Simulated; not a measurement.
The reference is Si in the diamond structure (space group Fd-3m, No. 227; a = 5.470 Å). Axes: x, y, z lie along the cube axes.

Calculations: PBE (PAW, no spin-orbit coupling).

Base values:

```
Quantity    Result
--------  --------
Pressure  0.00 GPa
```

The change: tensile biaxial strain of 2.00 % in the plane normal to [001], as in epitaxy on a mismatched substrate; the out-of-plane cell vector and the atoms relax.

Problem. Predict the new pressure and out-of-plane strain.

Solution. The pressure (mean of the normal stresses, compression positive) goes from zero to -2.10 GPa; the out-of-plane strain is -1.50 %.

Whether these cells are dynamically stable was not tested.
